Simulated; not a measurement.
How far PBE and PBEsol part for Al2O3, O → C

Take Al2O3 in the corundum structure (space group R-3c, No. 167; a = 4.808 Å, c = 13.122 Å (hexagonal axes)) as the base.

(Cell as relaxed with PBE.)

Levels (PAW, earlier PAW set): PBE (420 eV, no spin-orbit coupling); PBEsol (420 eV, scalar-relativistic without spin-orbit coupling).

Each level relaxes its own structure.

| base | PBE | PBEsol |
|---|---|---|
| volume per atom | 8.76 Å³ | 8.56 Å³ |
| lattice parameter a | 4.808 Å | 4.773 Å |
| band gap | 5.86 eV | 6.04 eV |

One thing is altered: C takes the place of O on all its sites, then cell and atoms are relaxed.

```tsv
quantity	PBE	PBEsol
lattice parameter a	5.598 Å	___
c/a ratio	2.109	___
band gap	zero	___
```

Task: Predict the PBEsol column.

Result: 
- lattice parameter a, PBEsol: 5.578 Å
- c/a ratio, PBEsol: 2.072
- band gap, PBEsol: zero

PBE's lattice parameter a lies 0.020 Å above PBEsol's (0.4 %); PBE's c/a ratio lies 0.0363 above PBEsol's; the two agree on the band gap. Neither level is exact; PBEsol is the comparison here, not a measurement.

No phonon test of stability was made. As relaxed here, Al2C3 is a hypothetical phase, not in the database extracts checked. The final runs are not spin-polarised. Al2C3 changed shape or symmetry markedly on relaxing and may have left the parent's structure type.
